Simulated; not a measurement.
Structure of amorphous Au₄₀Si₁₀ (periodic cell): The frame is taken from the quench, at a set temperature of 300 K (mean kinetic temperature of the stretch 320 K), run with the CHGNet potential and a short-range wall. The volume is set by the preparation, not predicted. It is a model cell: composition and starting density were chosen by hand, and all elements were melted together. Levels lie close to the Fermi energy in this frame, and no moments were tried. The stretch lasted under a few ps.

```yaml
crystal:
  lattice:
    - [9.51064, 0.00000, 0.00000]
    - [0.00000, 9.51064, 0.00000]
    - [0.00000, 0.00000, 9.51064]
  atoms:
    - { symbol: Au, position: [0.00492, 0.74314, 0.05992] }
    - { symbol: Au, position: [0.15506, 0.74754, 0.75527] }
    - { symbol: Au, position: [0.08638, 0.80265, 0.34590] }
    - { symbol: Au, position: [0.70712, 0.03548, 0.26067] }
    - { symbol: Au, position: [0.96315, 0.29958, 0.94481] }
    - { symbol: Au, position: [0.19070, 0.99079, 0.60419] }
    - { symbol: Au, position: [0.68465, 0.50614, 0.31033] }
    - { symbol: Au, position: [0.93058, 0.29594, 0.26670] }
    - { symbol: Au, position: [0.95356, 0.53854, 0.43969] }
    - { symbol: Au, position: [0.80751, 0.76925, 0.29975] }
    - { symbol: Au, position: [0.63237, 0.40441, 0.74205] }
    - { symbol: Au, position: [0.48079, 0.02937, 0.46661] }
    - { symbol: Au, position: [0.73822, 0.93949, 0.57184] }
    - { symbol: Au, position: [0.70647, 0.86306, 0.02993] }
    - { symbol: Au, position: [0.47014, 0.41972, 0.46856] }
    - { symbol: Au, position: [0.71673, 0.22601, 0.47639] }
    - { symbol: Au, position: [0.96203, 0.04378, 0.42196] }
    - { symbol: Au, position: [0.21030, 0.25334, 0.15541] }
    - { symbol: Au, position: [0.39525, 0.51552, 0.18997] }
    - { symbol: Au, position: [0.00607, 0.17984, 0.68863] }
    - { symbol: Au, position: [0.90965, 0.59127, 0.79839] }
    - { symbol: Au, position: [0.37260, 0.23723, 0.67603] }
    - { symbol: Au, position: [0.90786, 0.92566, 0.83199] }
    - { symbol: Au, position: [0.96673, 0.03276, 0.11369] }
    - { symbol: Au, position: [0.43010, 0.32578, 0.94593] }
    - { symbol: Au, position: [0.18596, 0.95342, 0.94195] }
    - { symbol: Au, position: [0.15932, 0.49803, 0.96278] }
    - { symbol: Au, position: [0.68115, 0.64164, 0.55877] }
    - { symbol: Au, position: [0.47702, 0.23375, 0.25318] }
    - { symbol: Au, position: [0.36651, 0.76515, 0.50314] }
    - { symbol: Au, position: [0.44714, 0.90371, 0.74607] }
    - { symbol: Au, position: [0.50377, 0.79249, 0.22198] }
    - { symbol: Au, position: [0.45298, 0.04031, 0.01886] }
    - { symbol: Au, position: [0.70413, 0.27075, 0.06242] }
    - { symbol: Au, position: [0.18302, 0.24113, 0.44437] }
    - { symbol: Au, position: [0.13178, 0.44245, 0.66236] }
    - { symbol: Au, position: [0.64803, 0.58121, 0.02188] }
    - { symbol: Au, position: [0.38648, 0.55753, 0.72086] }
    - { symbol: Au, position: [0.39521, 0.73194, 0.96131] }
    - { symbol: Au, position: [0.26048, 0.99701, 0.26559] }
    - { symbol: Si, position: [0.85904, 0.39647, 0.64498] }
    - { symbol: Si, position: [0.96132, 0.80606, 0.59369] }
    - { symbol: Si, position: [0.87355, 0.51587, 0.10271] }
    - { symbol: Si, position: [0.63067, 0.72943, 0.79569] }
    - { symbol: Si, position: [0.19125, 0.20274, 0.87532] }
    - { symbol: Si, position: [0.73319, 0.09302, 0.89350] }
    - { symbol: Si, position: [0.12280, 0.48874, 0.24039] }
    - { symbol: Si, position: [0.24930, 0.54850, 0.44323] }
    - { symbol: Si, position: [0.24061, 0.75050, 0.14865] }
    - { symbol: Si, position: [0.59810, 0.13287, 0.68761] }
```

Calculation: PBE, scalar-relativistic without spin-orbit coupling (plane waves to 420 eV, PAW). Sampling: one k-point at (1/4, 1/4, 1/4); Fermi-Dirac width 0.1 eV; no spin polarisation. One k-point is coarse where levels lie close to the Fermi energy, as here: forces can move by some tenths of an eV/Å on a denser mesh.

Task: What static pressure (without the ions' kinetic part) does the frame have on this sampling and cutoff?

Result: 8.07 GPa

Task: What forces act on the atoms?

Result: 
| atom | Fx | Fy | Fz |
|---|---|---|---|
| Au1 | -0.85 | -0.59 | -0.39 |
| Au2 | 0.21 | -0.97 | -0.36 |
| Au3 | -0.23 | -1.43 | 1.30 |
| Au4 | -0.41 | 0.17 | -0.05 |
| Au5 | -1.00 | -0.16 | 0.20 |
| Au6 | 0.80 | -0.51 | -0.28 |
| Au7 | 0.39 | -0.48 | -1.09 |
| Au8 | -0.34 | -0.04 | -0.14 |
| Au9 | -0.12 | 0.35 | 0.45 |
| Au10 | -0.58 | -0.14 | 0.19 |
| Au11 | -0.17 | -0.11 | 0.30 |
| Au12 | -0.29 | -0.16 | -0.26 |
| Au13 | -0.10 | -0.92 | 0.45 |
| Au14 | 0.02 | 0.16 | -0.63 |
| Au15 | -0.24 | 0.14 | 0.42 |
| Au16 | 0.61 | 1.05 | 0.01 |
| Au17 | -0.09 | 0.80 | -0.12 |
| Au18 | -0.59 | 0.34 | -0.96 |
| Au19 | -0.06 | 0.10 | -0.33 |
| Au20 | -1.00 | -0.19 | -0.25 |
| Au21 | -0.69 | 0.28 | 0.69 |
| Au22 | -1.15 | -0.10 | 0.22 |
| Au23 | 0.62 | -0.30 | -0.59 |
| Au24 | -0.12 | 0.46 | 0.42 |
| Au25 | -0.14 | 0.44 | 0.34 |
| Au26 | 0.57 | 0.92 | 0.56 |
| Au27 | 1.08 | 0.65 | 0.02 |
| Au28 | -0.28 | 0.35 | 0.61 |
| Au29 | 0.55 | -0.48 | -0.30 |
| Au30 | -0.01 | -0.10 | -0.43 |
| Au31 | 0.16 | 0.90 | -0.59 |
| Au32 | -0.06 | 0.55 | 1.31 |
| Au33 | 0.58 | 0.02 | 0.27 |
| Au34 | -0.36 | 0.56 | 0.42 |
| Au35 | 0.22 | 0.35 | -0.21 |
| Au36 | -0.01 | 0.30 | -0.16 |
| Au37 | -0.73 | -0.62 | -0.78 |
| Au38 | 0.21 | 0.43 | 0.57 |
| Au39 | -0.03 | -0.77 | -0.70 |
| Au40 | 1.13 | 0.22 | -0.44 |
| Si41 | 0.53 | -0.71 | -1.01 |
| Si42 | 0.21 | 0.08 | -0.52 |
| Si43 | 0.51 | -0.53 | 0.20 |
| Si44 | 0.15 | -0.25 | 0.03 |
| Si45 | 0.68 | 0.01 | 0.33 |
| Si46 | -0.39 | 0.24 | -0.01 |
| Si47 | -0.03 | -0.22 | -0.71 |
| Si48 | 0.04 | 0.10 | 0.63 |
| Si49 | 0.55 | -0.03 | 0.74 |
| Si50 | 0.25 | -0.16 | 0.64 |
(forces in eV/Å)
